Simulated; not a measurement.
PbI2 (R-3m, No. 166, 6 atoms in the primitive cell; a and c are those of the hexagonal cell, which is three times as large; start mp-540789): properties by level of theory

| level (code) | equilibrium lattice constant a (Å) | lattice parameter c (Å) |
|---|---|---|
| LDA | 4.464 | 40.947 |
| PBE | 4.675 | 46.980 |
| PBEsol | 4.540 | 42.577 |
| PBE-D3(BJ) | 4.553 | 42.081 |
| PBE-D4 | 4.545 | 41.974 |

Caveats: the relaxation could not lower the start's symmetry, so the cell can be a saddle point above a distorted one (LDA, PBE, PBEsol, PBE-D3(BJ), PBE-D4). The program's density-functional and Hartree–Fock values are scalar-relativistic unless marked +SOC, with PAW data made under PBE.

Static lattice: no zero-point or thermal effects.

A start named mp-… is a Materials Project structure, which need not be a measured phase.

The program is a first-principles code.
